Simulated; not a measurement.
Here is the system:

```yaml
crystal:
  lattice:
    - [3.31697, 0.00000, 0.00000]
    - [-1.65849, 2.87258, 0.00000]
    - [0.00000, 0.00000, 13.43653]
  atoms:
    - { symbol: Mo, position: [0.33333, 0.66667, 0.25000] }
    - { symbol: Mo, position: [0.66667, 0.33333, 0.75000] }
    - { symbol: Se, position: [0.33333, 0.66667, 0.62674] }
    - { symbol: Se, position: [0.66667, 0.33333, 0.12674] }
    - { symbol: Se, position: [0.66667, 0.33333, 0.37326] }
    - { symbol: Se, position: [0.33333, 0.66667, 0.87326] }
```

No spin polarisation.

All numbers come from plane-wave PAW DFT at the r2SCAN+rVV10 level (unnamed code 500 eV), without spin-orbit coupling. k-mesh 11×11×3 (Γ-centred); smearing 0.05 eV (Fermi–Dirac).

**Question.** Estimate the band gap.

**Answer.** 1.10 eV.

**Question.** What is the computed hole mass?

**Answer.** 1.0 mₑ along c, 0.96 mₑ across (at Γ).

Load acts through the strain it causes; cell and atoms are relaxed under it. Masses are band curvatures over ±0.01 Å⁻¹ around the edge. Stability against distortions was not tested. The cell was made from MoSe2 in the 2H-MoS2 type structure (space group P6_3/mmc, No. 194; layered, stacked along the Cartesian z axis) by this change: pressure −1 GPa.
